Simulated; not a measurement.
The reference is ZnO in the wurtzite structure (space group P6_3mc, No. 186; a = 3.230 Å, c = 5.215 Å). Axes: x lies along a and z along c of the hexagonal cell.

One thing is altered: uniaxial strain ε_yy = +2.12 %, all other strain components held at zero; the atoms relax in the strained cell.

Levels (PAW): PBEsol (420 eV, no spin-orbit coupling); r2SCAN (500 eV, scalar-relativistic without spin-orbit coupling); HSE06 (420 eV, spin-orbit coupling left out).

One geometry, relaxed with PBEsol, under each level:

```tsv
level	band gap	lowest conduction level above the VBM at special points	electron mass	pressure
PBEsol	0.66 eV	Γ 0.66 eV; Z 3.33 eV; R 5.56 eV; T 5.57 eV	0.12 mₑ along x, 0.13 mₑ along y, 0.13 mₑ along z (at Γ)	-2.94 GPa
r2SCAN	?	?	?	?
HSE06	2.47 eV	Γ 2.47 eV; Z 5.22 eV; R 7.52 eV	–	–
```

Question: Give the withheld r2SCAN results.

Answer: 
- r2SCAN, band gap: 1.19 eV
- r2SCAN, lowest conduction level above the VBM at special points: Γ 1.19 eV; Z 3.88 eV; R 6.23 eV; T 6.24 eV
- r2SCAN, electron mass: 0.19 mₑ (at Γ)
- r2SCAN, pressure: -2.68 GPa

Single points use the geometry relaxed with PBEsol. Their cutoffs differ, which shifts pressures a little. Effective masses come from finite differences of ±0.01 Å⁻¹. No phonon test of stability was made. Labels are those of the standard path for the cell's own space group.
